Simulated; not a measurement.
**ZnCl₂ (P4₂/nmc, No. 137)**

Computed with PBE (plane waves, PAW).

Numerical settings: plane-wave cutoff 500 eV, scalar-relativistic PAW data made under PBE.

Cell (relaxed at this level):

```cif
data_Cl4Zn2
_chemical_formula_sum 'Zn2 Cl4'
_space_group_name_H-M_alt 'P 1'
_space_group_IT_number 1
_cell_length_a 3.72922
_cell_length_b 3.72922
_cell_length_c 12.46578
_cell_angle_alpha 90.000
_cell_angle_beta 90.000
_cell_angle_gamma 90.000
loop_
_space_group_symop_operation_xyz
  'x, y, z'
loop_
_atom_site_label
_atom_site_type_symbol
_atom_site_fract_x
_atom_site_fract_y
_atom_site_fract_z
_atom_site_occupancy
Zn1 Zn 0.00000 0.00000 0.00000 1
Zn2 Zn 0.50000 0.50000 0.50000 1
Cl1 Cl 0.50000 0.00000 0.10877 1
Cl2 Cl 0.50000 0.00000 0.60877 1
Cl3 Cl 0.00000 0.50000 0.39123 1
Cl4 Cl 0.00000 0.50000 0.89123 1
```

| Item | Value |
|---|---|
| equilibrium volume per atom | 28.89 Å³/atom |
| lattice constant a | 3.729 Å |
| lattice parameter c | 12.466 Å |

Note: the cell comes from a level without a dispersion term, which matters for the spacing of layers, chains or molecules; the volume lies 19 % above that of the published cell; the cell has widely spaced layers and the level no dispersion term, so their spacing and the moduli can rest on weak binding.

The computed numbers hold no vibrational or temperature effects.

The program is a first-principles code.
